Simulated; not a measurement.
A self-consistent single point of VCu3Se4 (P-43m, 8 atoms in the cell) with the unnamed code.

Method of the run: HSE06, default PAW files made with PBE (plane waves; the unnamed code).

```
VCu3Se4
1.0
    5.52890     0.00000     0.00000
    0.00000     5.52890     0.00000
    0.00000     0.00000     5.52890
V Cu Se
1 3 4
Direct
  0.00000   0.00000   0.00000
  0.00000   0.50000   0.00000
  0.50000   0.00000   0.00000
  0.00000   0.00000   0.50000
  0.24334   0.24334   0.24334
  0.24334   0.75666   0.75666
  0.75666   0.75666   0.24334
  0.75666   0.24334   0.75666
```

Reference input (self-consistent single point, DFT, HSE06, plane waves, default PAW files made with PBE): basis.ecutwfc = 420 eV; kpoints.mp_grid.grid = 3 3 3; hamiltonian.xc = hse06; hamiltonian.pseudopotentials = {kind: paw} (the program's default PAW files); scf.occupations.method = fixed. This run's input differs from it in these lines:

Unnamed-code input:
```diff
@@ -16,3 +16,3 @@
 basis:
-  ecutwfc: 420.0
+  ecutwfc: 295.0
 kpoints:
```

Log, with long lists cut:

```
   [... inner SCF lines left out ...]
SCF 1 stopped early in 7 iterations: F = -44666.691760 eV  dr2 = 1.64e-5
Functional: x = pbe(κ = 0.804, μ = 0.2195149727645171) + 0.25 (exact − pbe) at short range (hse, ω = 0.20786987370883472 Å⁻¹), c = pbe(β = 0.06672455060314922); HSE06 as pw.x's `hse` composes it (authors' and Libxc's form: `xc: wpbeh`)
Exchange kernel: α = 0.2500, screened, ω = 0.2079 Å⁻¹, Wigner–Seitz truncation, v(0) = 1037.7594 eV·Å³, q-mesh 3×3×3, nearest image of the exchange supercell L = 16.59 Å, pair-density grid 25×25×25, without the augmentation charges, whose exchange [...]
   [... lines left out ...]
hybrid outer 2: dexx = +4.458e-6 eV, tail = 2.51e-7 eV, Δε = 4.65e-3 eV (about 1.61e-4 eV left of the loop's levels), ΔF = 1.46e-2 eV/Å (tail 2.36e-3)
Exchange kernel: α = 0.2500, screened, ω = 0.2079 Å⁻¹, Wigner–Seitz truncation, v(0) = 1037.7594 eV·Å³, q-mesh 3×3×3, nearest image of the exchange supercell L = 16.59 Å, pair-density grid 25×25×25, without the augmentation charges, whose exchange [...]
SCF 4 converged in 4 iterations: F = -44668.994200 eV  dr2 = 6.79e-10
hybrid outer 3: dexx = +1.021e-8 eV, tail = 2.25e-9 eV, Δε = 2.64e-4 eV (about 3.83e-5 eV left of the loop's levels), ΔF = 1.64e-4 eV/Å (tail 9.79e-5)
hybrid SCF converged: 3 outer / 24 inner (+7 warm-up), last move |dexx| = 1.02e-8 eV, tail = 2.25e-9 eV
Stability not checked (fock_operator)
Free energy (F): -44668.994200 eV
Frozen-core exchange: fock
Internal energy: -44668.994200 eV  (E = F + TS)
E sigma→0 (E₀):  -44668.994200 eV
Fermi energy:    7.693941 eV
--- Forces (eV/Å), atoms counted from 1 ---
  atom   1  V     -0.00000000    -0.00000000    -0.00000000
  atom   2  Cu     0.00000000    -0.00000000     0.00000000
  atom   3  Cu     0.00000000    -0.00000000    -0.00000000
  atom   4  Cu     0.00000000    -0.00000000    -0.00000000
   [... lines left out ...]
  atom   8  Se     0.06126638    -0.06126638     0.06126638
--- Stress (GPa, compression-positive) ---
        2.354928      -0.000000      -0.000000
        0.000000       2.354928      -0.000000
        0.000000      -0.000000       2.354928
  P = ⅓ Tr σ = 2.3549 GPa (23.549 kbar)
  The stress holds the Pulay correction. Without it, at fixed plane waves, as pw.x and ABINIT print it: P = -8.7422 GPa
```

The run converged, with 31 iterations in all over 4 SCF loops. Against the reference run the free energy rises by 144 meV/atom, the pressure goes from 2.56 to 2.35 GPa, the largest force goes from 0.068 to 0.106 eV/Å and the gap on the mesh moves little (2.301 to 2.294 eV).

The starting cell comes from a database of computed structures (which also holds hypothetical and non-ambient phases and stackings), without a prior relaxation at this level. Its lattice was rescaled by a random factor within 2.5 % of one. The unnamed code's pressure includes its estimate of the finite-basis (Pulay) stress. Without the estimate this run gives -8.74 GPa. The cutoff lies below the one recommended for these files.

Cost on one core of a shared machine: roughly 60 s.
